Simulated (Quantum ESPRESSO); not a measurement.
**Several settings converged on a (100) slab of LiI (cut from a parent of space group no. 225; 4 atoms in the cell)**

```yaml
crystal:
  lattice:
    - [4.27807, 0.00000, 0.00000]
    - [-4.27807, 4.27807, 0.00000]
    - [0.00000, 0.00000, 17.02501]
  atoms:
    - { symbol: I, position: [0.00000, 0.00000, 0.41116] }
    - { symbol: I, position: [0.00000, 0.50000, 0.58884] }
    - { symbol: Li, position: [0.00000, 0.00000, 0.58884] }
    - { symbol: Li, position: [0.00000, 0.50000, 0.41116] }
```

Base method: PBE, PseudoDojo standard norm-conserving (PBE) pseudopotentials (plane waves; Quantum ESPRESSO 7.5).

Base settings: ecutwfc = 75 Ry; occupations = smearing; smearing = fd; degauss = 0.0036749 Ry; mixing_mode = local-TF; potentials = {I: I.upf, Li: Li.upf}; K_POINTS = automatic 4 4 1 0 0 0; conv_thr = 1e-08 Ry; mixing_beta = 0.2.

The count of work is k-points × plane waves × bands × iterations; it is no time. Core times come from one kind of shared machine, to one figure; runs under 30 s give none.

**The k-point mesh**

Only quantities that move along the ladder and can be compared are tabulated.

| K_POINTS | free energy less the last step's (meV/atom) | largest difference of a force vector from the last step's (eV/Å) | gap on the mesh (eV) | count of work / last | core time / last (rough) |
|---|---|---|---|---|---|
| automatic 2 2 1 0 0 0 | 131.91 | 0.145 | 3.997 | 0.14 | 0.2 |
| automatic 4 4 1 0 0 0 | 3.14 | 0.004 | 4.024 | 0.25 | 0.4 |
| automatic 5 5 1 0 0 0 | 0.63 | 0.001 | 3.996 | 0.27 | 0.3 |
| automatic 11 11 1 0 0 0 | 0.00 | 0.000 | 3.992 | 1.0 | 1 |

Coarsest K_POINTS that holds the free energy within 5 meV/atom of the last step, with all finer ones: automatic 4 4 1 0 0 0, at 0.25 of the last step's count of work and about 0.4 of the last step's time; the step before is off by 130 meV/atom.

Coarsest K_POINTS that holds the forces within 0.02 eV/Å of the last step, with all finer ones: automatic 4 4 1 0 0 0, at 0.25 of the last step's count of work and about 0.4 of the last step's time; the step before is off by 0.15 eV/Å.

**The depth of the slab**

The mesh stays at the base's, so the ladder's end is converged at best in this setting alone.

Only quantities that move along the ladder and can be compared are tabulated.

```tsv
atoms	gap on the mesh (eV)	count of work / last	core time / last (rough)
4	4.024	0.076	0.2
8	3.970	0.33	0.6
16	3.975	1.0	1
```

Smallest size that holds the gap on the mesh within 0.02 eV of the last step, with all finer ones: 8, at 0.33 of the last step's count of work; the step before is off by 0.049 eV.

On the base run: the starting cell has typed, rounded lattice constants, without a prior relaxation at this level. The slab is cut from that crystal, and its faces are unrelaxed. Its lattice was rescaled by up to half a per cent. Spin-orbit coupling is off. Spin polarisation is off, though cut faces can carry moments; a gap of a slab can lie between surface states.
